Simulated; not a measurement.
## Element substitutions in BeSe

The parent structure is BeSe in the zinc blende structure (space group F-43m, No. 216).

```xyz
2
Lattice="0.0000 2.5645 2.5645 2.5645 0.0000 2.5645 2.5645 2.5645 0.0000" Properties=species:S:1:pos:R:3 pbc="T T T"
Se     3.8467     3.8467     3.8467
Be     0.0000     0.0000     0.0000
```

Each row replaces one element on all its sites; cell and atoms are relaxed.

Levels (PAW): PBEsol (420 eV, without spin-orbit coupling); r2SCAN (500 eV, no SOC); HSE06 (420 eV, no spin-orbit coupling).

Band gaps by level, all at the geometries relaxed with PBEsol:

```tsv
case	PBEsol	r2SCAN	HSE06
base	2.47 eV	3.08 eV	3.45 eV
Se → Te	1.84 eV	2.31 eV	2.62 eV
Be → Mg	2.52 eV	3.36 eV	3.64 eV
Se → S	2.91 eV	3.55 eV	4.04 eV
```

Single points use the geometry relaxed with PBEsol. HSE06 gaps are upper bounds (no full band path). With Te present, leaving out spin-orbit coupling can change the band edges. No phonon test of stability was made. For MgSe in this form, whether it has been made was not checked. This is not the structure that MgSe has at room temperature and ambient pressure.
